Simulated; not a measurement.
**A computed series for KNbO3: pressure series**

Take KNbO3 in the cubic perovskite structure (space group Pm-3m, No. 221; a = 4.0266 Å) as the base.

Cell and atoms are relaxed at each pressure.

Calculations: PBE/PAW, no spin-orbit coupling, earlier PAW set.

```
pressure (GPa)  volume per atom (Å³/atom)
--------------  -------------------------
-2                                 13.211
-1                                 13.133
0                                  13.057
7                                  12.587
15                                      ?
30                                 11.485
50                                 10.824
75                                 10.198
100                                 9.709
```

### Question
Fit the third-order Birch–Murnaghan form P(V) = (3B₀/2)[(V₀/V)^(7/3) − (V₀/V)^(5/3)]·[1 + (3/4)(B₀′ − 4)((V₀/V)^(2/3) − 1)] (squares taken in P) to the rows shown and predict the withheld row.

### Answer
Least squares on the printed values gives V₀ = 13.057 Å³/atom, B₀ = 178 GPa, B₀′ = 4.3; this predicts 12.147 Å³/atom, and the run gives 12.143 Å³/atom, 0.004 lower.

Load acts through the strain it causes; cell and atoms are relaxed under it. Whether these cells are dynamically stable was not tested. No other phases were tried under pressure. Many cubic perovskites are stable only at high temperature; tilts and polar distortions were not tested. This is not the structure that KNbO3 has at room temperature and ambient pressure.
